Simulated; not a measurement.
## AlP, alloy series

Take AlP in the zinc blende structure (space group F-43m, No. 216) as the base.

```
CELL_PARAMETERS angstrom
      0.00000     2.75388     2.75388
      2.75388     0.00000     2.75388
      2.75388     2.75388     0.00000
ATOMIC_POSITIONS crystal
  P  0.25000 0.25000 0.25000
  Al 0.00000 0.00000 0.00000
```

The other end (x = 1) is BP in the zinc blende structure (space group F-43m, No. 216): 11.76 Å³/atom, gap 1.25 eV.

B replaces a fraction x of Al; each row is one arrangement (x, atoms in the cell, starting space group or random), fully relaxed.

Calculations: PBE, no spin-orbit coupling.

Notes on the quantities. gap character: in this cell's own zone, which can be folded; bowing parameter b of this ordering: Eg = [1−x] Eg[0] + x Eg[1] − b x [1−x].

```csv
variant,gap character,bowing parameter b of this ordering,shortest interatomic distance
base,–,–,4.507 bohr
"x(B) = 0.25, 8 atoms, Amm2",[?],2.9 eV,[?]
"x(B) = 0.333, 6 atoms, P3m1","indirect, Γ → M",2.0 eV,3.734 bohr
"x(B) = 0.5, 8 atoms, Pmn2_1",direct at Γ,3.8 eV,3.760 bohr
"x(B) = 0.5, 4 atoms, R3m","indirect, Γ → a point away from Γ",3.3 eV,3.734 bohr
"x(B) = 0.5, 8 atoms, I-42d",direct at Γ,2.2 eV,3.807 bohr
"x(B) = 0.667, 6 atoms, I-4m2","indirect, Γ → M",3.4 eV,3.818 bohr
"x(B) = 0.75, 8 atoms, P-43m",direct at Γ,2.0 eV,3.853 bohr
```

Problem. Some entries are withheld; estimate them.

Solution. 
- x(B) = 0.25, 8 atoms, Amm2, gap character: indirect, Γ → a point away from Γ
- x(B) = 0.25, 8 atoms, Amm2, shortest interatomic distance: 3.881 bohr

These are small ordered cells, not random alloys; other orderings at the same x differ. No phonon test of stability was made. k-point labels follow each cell's own Brillouin zone.
